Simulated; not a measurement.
Starting structure for Ru on the 1x1 (0001) surface of hcp Co, ferromagnetic, one in a 2x2 cell, started at the site 'bridge Co-Co (span 2.5 Å)'.

```xyz
17
Lattice="4.9858 0.0000 0.0000 -2.4929 4.3179 0.0000 0.0000 0.0000 25.5000" Properties=species:S:1:pos:R:3 pbc="T T T"
Co     1.2465     0.7196     9.7630
Co     0.0000     2.8786     9.7630
Co     3.7394     0.7196     9.7630
Co     2.4929     2.8786     9.7630
Co     0.0000     1.4393    11.7164
Co    -1.2465     3.5982    11.7164
Co     2.4929     1.4393    11.7164
Co     1.2465     3.5982    11.7164
Co     1.2465     0.7196    13.7836
Co     0.0000     2.8786    13.7836
Co     3.7394     0.7196    13.7836
Co     2.4929     2.8786    13.7836
Co     0.0000     1.4393    15.7370
Co    -1.2465     3.5982    15.7370
Co     2.4929     1.4393    15.7370
Co     1.2465     3.5982    15.7370
Ru     0.6232     0.3598    18.2370
```

Level of theory: PBE (plane waves to 420 eV, PAW).

Model: 17-atom slab, 6.0 Å thick at the start under the adsorbate (thin: gaps and levels are the slab's own), 7x7x1 mesh, Fermi-Dirac 0.1 eV, dipole correction, 8 atoms held, the rest relaxed; start symmetry kept, larger cells not searched; spin-polarised, no spin-orbit, no U, no dispersion correction. Held atoms (counted from 1): 1, 2, 3, 4, 5, 6, 7, 8.

Which atoms move most when this structure relaxes, how far, and what energy is gained?

the energy falls by 1.64 eV. The run ends with a moment of 29.0 μB a cell. At the end it is bonded to 3 Co. In PBE it is, or lies within 0.03 eV of, the lowest of the starts that converged. Moves over a fifth of the largest (Å, atoms counted from 1):

| atom | Δx | Δy | Δz |
|---|---|---|---|
| Ru17 | 0.60 | 0.35 | -0.68 |

Path of the relaxation:

```json
[
 {"step": "1", "E − E_final (eV)": "1.635", "largest force component (eV/Å)": "3.017"},
 {"step": "2", "E − E_final (eV)": "0.955", "largest force component (eV/Å)": "2.858"},
 {"step": "3", "E − E_final (eV)": "0.403", "largest force component (eV/Å)": "1.678"},
 {"step": "4", "E − E_final (eV)": "0.168", "largest force component (eV/Å)": "0.538"},
 {"step": "6", "E − E_final (eV)": "0.034", "largest force component (eV/Å)": "0.095"},
 {"step": "7", "E − E_final (eV)": "0.006", "largest force component (eV/Å)": "0.066"},
 {"step": "8", "E − E_final (eV)": "0.000", "largest force component (eV/Å)": "0.011"},
 {"step": "9", "E − E_final (eV)": "0.000", "largest force component (eV/Å)": "0.011"}
]
```
